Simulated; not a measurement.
Starting structure for O on the 1x1 (100) surface of rock-salt YN (cut with top plane N + Y), one in a 1x1 cell, started at the site 'bridge N-Y (span 2.5 Å)'.

```
CELL_PARAMETERS angstrom
      3.46911     0.00000     0.00000
      0.00000     3.46911     0.00000
      0.00000     0.00000    26.50000
ATOMIC_POSITIONS crystal
  N  0.00000 0.00000 0.36517
  Y  0.50000 0.50000 0.36358
  N  0.50000 0.50000 0.45255
  Y  0.00000 0.00000 0.45359
  N  0.00000 0.00000 0.54745
  Y  0.50000 0.50000 0.54641
  N  0.50000 0.50000 0.63483
  Y  0.00000 0.00000 0.63642
  O  0.25000 0.25000 0.72397
```

Computed with PBE (plane waves to 420 eV, PAW).

Model: 9-atom slab, 7.2 Å thick at the start under the adsorbate (thin: gaps and levels are the slab's own), 6x6x1 mesh, Fermi-Dirac 0.01 eV, dipole correction, 4 atoms held, the rest relaxed; held to the start's symmetry, so lower structures may exist; spin-polarised, no spin-orbit, no U, no dispersion correction. Held atoms (counted from 1): 1, 2, 3, 4.

### Question
Which atoms move most when this structure relaxes, how far, and what energy is gained?

### Answer
the energy falls by 3.44 eV. At the end it is bonded to N + Y. In PBE it is, or lies within 0.03 eV of, the lowest of the starts that converged. Moves over a fifth of the largest (Å, atoms counted from 1):

| atom | Δx | Δy | Δz |
|---|---|---|---|
| O9 | 0.53 | 0.53 | -1.11 |

Path of the relaxation:

| step | E − E_final (eV) | largest force component (eV/Å) |
|---|---|---|
| 1 | 3.437 | 2.502 |
| 3 | 2.718 | 0.500 |
| 4 | 2.057 | 2.493 |
| 6 | 0.621 | 2.140 |
| 7 | 0.238 | 1.261 |
| 9 | 0.006 | 0.232 |
| 10 | 0.002 | 0.128 |
| 12 | 0.000 | 0.005 |
